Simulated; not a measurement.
End structure of the (100) surface of C54 TiSi2 (a taken as the shortest axis; this face is (010) in the usual setting with b shortest) in its 1x1 cell (cut with top plane 2 Si + Ti, bottom plane 2 Si + Ti), outermost plane spacing 1.20 Å in the ideal cut:

```
CELL_PARAMETERS angstrom
      5.95145     0.00000     0.00000
      0.20592     5.94789     0.00000
      0.00000     0.00000    26.00000
ATOMIC_POSITIONS crystal
  Si 0.32698 0.21684 0.32308
  Si 0.67302 0.78316 0.32308
  Ti 0.00000 0.50000 0.31693
  Si 0.67969 0.32678 0.35975
  Si 0.32031 0.67322 0.35975
  Ti 0.00000 0.00000 0.36159
  Si 0.84471 0.65986 0.40841
  Si 0.15529 0.34014 0.40841
  Ti 0.50000 0.00000 0.40673
  Si 0.16223 0.83939 0.45384
  Si 0.83777 0.16061 0.45384
  Ti 0.50000 0.50000 0.45325
  Si 0.33781 0.16219 0.50000
  Si 0.66219 0.83781 0.50000
  Ti 0.00000 0.50000 0.50000
  Si 0.66061 0.33777 0.54616
  Si 0.33939 0.66223 0.54616
  Ti 0.00000 0.00000 0.54675
  Si 0.84014 0.65529 0.59159
  Si 0.15986 0.34471 0.59159
  Ti 0.50000 0.00000 0.59327
  Si 0.17322 0.82031 0.64025
  Si 0.82678 0.17969 0.64025
  Ti 0.50000 0.50000 0.63841
  Si 0.28316 0.17302 0.67692
  Si 0.71684 0.82698 0.67692
  Ti 0.00000 0.50000 0.68307
```

Set-up: 27 atoms, Si18Ti9, 9.6 Å thick at the start (thin: gaps and levels are the slab's own); mesh 7x7x1; 0.1 eV smearing; dipole correction on; all atoms relaxed; symmetry of the start imposed; no spin, no spin-orbit, no U.

### Question
Estimate the surface energy (mean of both faces) that PBE run with an electronic-structure code returns for this input.

### Answer
129 meV/Å^2

### Question
What work function of the top face does PBE give?

### Answer
3.88 eV
